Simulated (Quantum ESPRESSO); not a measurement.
**Convergence test for Mg₃Si₂O₉ (Cm, 14 atoms in the cell)**

```yaml
crystal:
  lattice:
    - [2.69984, -4.70082, 0.00000]
    - [2.69984, 4.70082, 0.00000]
    - [-0.43602, 0.00000, 7.32315]
  atoms:
    - { symbol: Mg, position: [0.09848, 0.09848, 0.54659] }
    - { symbol: Mg, position: [0.80997, 0.45379, 0.54960] }
    - { symbol: Mg, position: [0.45379, 0.80997, 0.54960] }
    - { symbol: Si, position: [0.15238, 0.81938, 0.93477] }
    - { symbol: Si, position: [0.81938, 0.15238, 0.93477] }
    - { symbol: O, position: [0.99292, 0.99292, 0.00622] }
    - { symbol: O, position: [0.99088, 0.49194, 0.00657] }
    - { symbol: O, position: [0.49194, 0.99088, 0.00657] }
    - { symbol: O, position: [0.13346, 0.80092, 0.70913] }
    - { symbol: O, position: [0.80092, 0.13346, 0.70913] }
    - { symbol: O, position: [0.46276, 0.46276, 0.65467] }
    - { symbol: O, position: [0.74676, 0.74676, 0.42413] }
    - { symbol: O, position: [0.44461, 0.13673, 0.42412] }
    - { symbol: O, position: [0.13673, 0.44461, 0.42412] }
```

Level of theory: LDA (PZ), GBRV 1.5 ultrasoft (LDA) pseudopotentials (plane waves; Quantum ESPRESSO).

The starting cell comes from a database of computed structures (which also holds hypothetical and non-ambient phases and stackings), without a prior relaxation at this level. It is the layer of the serpentine mineral lizardite, Mg₃Si₂O₅(OH)₄, with the hydrogen missing, so it is not a real magnesium silicate: there are too few electrons to fill the O 2p states. The runs are not spin-polarised, and a magnetic state was not tried. In the base run, with a pressure of about -7 GPa the cell is away from its equilibrium volume at this level. The run gives no clean gap (levels at the Fermi energy touch, overlap or are partly filled at this smearing), which alone does not show that the compound is a metal.

Held fixed: ecutwfc = 40 Ry; occupations = smearing; smearing = fermi-dirac; degauss = 0.0073499 Ry; potentials = {Mg: mg_lda_v1.4.uspp.F.UPF, Si: si_lda_v1.uspp.F.UPF, O: o_lda_v1.2.uspp.F.UPF}; K_POINTS = automatic 4 4 3 0 0 0; conv_thr = 1e-10 Ry; mixing_beta = 0.5.

ΔF is the free energy per atom less that of the last row (320 Ry).

```csv
ecutrho,ΔF (meV/atom),pressure (GPa),largest force (eV/Å)
80 Ry,-8.5,-6.62,0.734
120 Ry,-0.17,-7.18,0.736
160 Ry,0.04,-7.18,0.736
200 Ry,0.04,-7.17,0.736
240 Ry,0.02,-7.18,0.736
320 Ry,0.00,-7.18,0.736
```

Pressure within 0.1 GPa of the last row: from ecutrho = 120 Ry on; the one before it is off by 0.55 GPa. The value it settles on is -7.18 GPa at this level of theory and with the other settings as held.

Largest force within 0.01 eV/Å of the last row: from ecutrho = 80 Ry on, the coarsest one. The value it settles on is 0.736 eV/Å at this level of theory and with the other settings as held.
